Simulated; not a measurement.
The parent structure is KNbO$_{3}$ in the cubic perovskite structure (space group Pm-3m, No. 221; a = 3.9962 Å).

One thing is altered: a hydrostatic pressure of 2.1 GPa.

Levels (PAW): r2SCAN (500 eV, scalar-relativistic without spin-orbit coupling); HSE06 (420 eV, no spin-orbit coupling).

The geometry is relaxed with r2SCAN.

```
Quantity           Value
---------------  -------
r2SCAN band gap  1.97 eV
```

### Question
Predict the band gap from HSE06.

### Answer
The band gap grows by 0.88 eV, from 1.97 eV to 2.85 eV.

Single points use the geometry relaxed with r2SCAN. Their cutoffs differ, which shifts pressures a little. HSE06 gaps are upper bounds (no full band path). Load acts through the strain it causes; cell and atoms are relaxed under it. Whether these cells are dynamically stable was not tested. Many cubic perovskites are stable only at high temperature; tilts and polar distortions were not tested. This is not the structure that KNbO3 has at room temperature and ambient pressure.
